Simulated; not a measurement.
Amorphous Si24O50Ge, 75 atoms at 2.27 g/cm³, one PBE-relaxed geometry, zone centre. Methods: PBE, scalar-relativistic without spin-orbit coupling; r2SCAN, scalar-relativistic without spin-orbit coupling; HSE06, scalar-relativistic without spin-orbit coupling. Plane waves to 420 eV (r2SCAN 500 eV); exact exchange is cut at the cell's faces. At PBE the levels at the filled edge of the gap are localised (band-tail or defect states), and the nearest spread-out levels lie 4.7 eV apart at the zone centre. All rungs ran without spin polarisation.

A CHGNet melt-quench gave the starting glass, which DFT then relaxed. O atoms were pushed apart under 1.9 Å during the dynamics, to hinder bonds among them. The hot cell started wider than the set density and was brought back towards it in steps. It is the lowest in DFT energy of 2 quenches. It is a model cell: composition and starting density were chosen by hand, and all elements were melted together. No dispersion term was used. Its density started from a set value of 2.27 and ended at 2.27 g/cm³. Cooling (nominally 400 K/ps over its main leg) ran many orders faster than in experiment, which tends to leave more defects and strain. One small periodic cell is one sample of the glass; other quenches scatter about these values. The volume was held where the preparation left it and the shape relaxed, at a PBE pressure of 0.6 GPa. Stress components on the final sampling reach 0.6 GPa.

The relaxation ran on the zone centre alone. At PBE the level gap is 4.43 eV on a 2×2×2 Γ-centred mesh, and the spacing at the zone centre alone 4.43 eV.

**Question.** What zone-centre spacing does r2SCAN give, roughly?

**Answer.** 5.18 eV (+0.74 eV against PBE).

**Question.** What zone-centre spacing does HSE06 give, roughly?

**Answer.** 6.40 eV (+1.97 eV against PBE).

The highest filled and the lowest empty state spread over these numbers of atoms (participation numbers): PBE: 8.5 and 10.6; r2SCAN: 9.2 and 11.0; HSE06: 8.8 and 13.2.
